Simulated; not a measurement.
**The (100) surface of zinc-blende CdS (a metastable polymorph) in its 1x1 cell (cut with top plane S, bottom plane S), relaxed from an ideal cut (the real face may reconstruct), outermost plane spacing 1.48 Å in the ideal cut (one of several cuts of this face), with 1 S a cell over the bulk's ratio, from a spin-polarised start**

Computed with PBE (plane waves to 420 eV, PAW).

Model: 9-atom slab, Cd4S5, 11.9 Å thick at the start, 6x6x1 mesh, Fermi-Dirac 0.025 eV, dipole correction, all atoms relaxed; start symmetry kept, larger cells not searched; spin-polarised from one start with parallel moments (other orders not tried), ending with about 2.0 μB a cell, a value that depends on the mesh; orders that need a larger cell were not tried, no spin-orbit, no U. The slab shows no gap over 0.04 eV on its mesh.

| Quantity | Value |
|---|---|
| work function of the top face | 6.82 eV |
| ionisation potential (bulk valence edge below the top vacuum level) | 6.82 eV |
| energy released by relaxation | 0.032 eV |
| cost | very roughly 5 core-minutes |
